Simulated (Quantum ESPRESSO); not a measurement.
A self-consistent single point of TiO2 (Pbcn, 12 atoms in the cell) with Quantum ESPRESSO.

Method of the run: PBEsol, PseudoDojo standard norm-conserving (PBESOL) pseudopotentials (plane waves; Quantum ESPRESSO 7.5).

```yaml
crystal:
  lattice:
    - [4.52944, 0.00000, 0.00000]
    - [0.00000, 5.50030, 0.00000]
    - [0.00000, 0.00000, 4.89202]
  atoms:
    - { symbol: Ti, position: [0.50000, 0.67299, 0.75000] }
    - { symbol: Ti, position: [0.50000, 0.32701, 0.25000] }
    - { symbol: Ti, position: [0.00000, 0.82701, 0.25000] }
    - { symbol: Ti, position: [0.00000, 0.17299, 0.75000] }
    - { symbol: O, position: [0.72855, 0.61828, 0.08135] }
    - { symbol: O, position: [0.27145, 0.38172, 0.91865] }
    - { symbol: O, position: [0.77145, 0.88172, 0.58135] }
    - { symbol: O, position: [0.22855, 0.11828, 0.41865] }
    - { symbol: O, position: [0.22855, 0.88172, 0.91865] }
    - { symbol: O, position: [0.77145, 0.11828, 0.08135] }
    - { symbol: O, position: [0.27145, 0.61828, 0.41865] }
    - { symbol: O, position: [0.72855, 0.38172, 0.58135] }
```

Reference input (self-consistent single point, DFT, PBEsol, plane waves, PseudoDojo standard norm-conserving (PBESOL) pseudopotentials): ecutwfc = 85 Ry; occupations = smearing; smearing = gaussian; degauss = 0.000734986 Ry; potentials = {Ti: Ti.upf, O: O.upf}; K_POINTS = automatic 4 4 4 1 1 1; conv_thr = 1e-11 Ry. This run's input differs from it in these lines:

```diff
@@ -15,3 +15,3 @@
     ntyp = 2
-    ecutwfc = 85
+    ecutwfc = 51
     occupations = 'smearing'
```

Output (repeated stretches shortened):

```
     Self-consistent Calculation

     iteration #  1     ecut=    51.00 Ry     beta= 0.70

     total energy              =    -736.50417472 Ry
     estimated scf accuracy    <       4.98119191 Ry

     iteration #  2     ecut=    51.00 Ry     beta= 0.70

     total energy              =    -729.42133823 Ry
     estimated scf accuracy    <      62.50570208 Ry

     iteration #  3     ecut=    51.00 Ry     beta= 0.70

     total energy              =    -739.31488373 Ry
     estimated scf accuracy    <       1.12839920 Ry

   [... 17 blocks of this kind left out ...]

     iteration # 21     ecut=    51.00 Ry     beta= 0.70

     total energy              =    -739.19623118 Ry
     estimated scf accuracy    <          2.0E-11 Ry

     iteration # 22     ecut=    51.00 Ry     beta= 0.70
     End of self-consistent calculation

     the Fermi energy is     9.8158 ev

!    total energy              =    -739.19623118 Ry
     estimated scf accuracy    <          2.4E-12 Ry
     smearing contrib. (-TS)   =      -0.00000000 Ry
     internal energy E=F+TS    =    -739.19623118 Ry

     convergence has been achieved in  22 iterations

     Forces acting on atoms (cartesian axes, Ry/au):

     atom    1 type  1   force =     0.00000000   -0.00940414    0.00000000
     atom    2 type  1   force =     0.00000000    0.00940414    0.00000000
     atom    3 type  1   force =     0.00000000    0.00940414    0.00000000
     atom    4 type  1   force =     0.00000000   -0.00940414    0.00000000
     atom    5 type  2   force =    -0.00418398   -0.00585398    0.00175714
   [... lines left out ...]

     Total force =     0.028154     Total SCF correction =     0.000001

          total   stress  (Ry/bohr**3)                   (kbar)     P=     -422.45
  -0.00286360   0.00000000   0.00000000         -421.25        0.00        0.00
   0.00000000  -0.00288787   0.00000000            0.00     -424.82        0.00
   0.00000000   0.00000000  -0.00286376            0.00        0.00     -421.27

   JOB DONE.
```

The run converged in 22 iterations. Against the reference run the free energy goes up by 487 meV/atom, the pressure goes from -1.15 to -42.24 GPa, the largest force goes from 0.061 to 0.242 eV/Å and the gap on the mesh goes from 2.888 to 2.979 eV.

The starting cell comes from a database of computed structures (which also holds hypothetical and non-ambient phases and stackings), without a prior relaxation at this level. Its lattice was rescaled by a random factor within 2.5 % of one. At the lowered cutoff the pressure carries the error of an incomplete plane-wave basis. The shifted mesh does not hold Γ, so a gap read on it misses any band edge there.

Cost on one core of a shared machine: roughly 2 min.
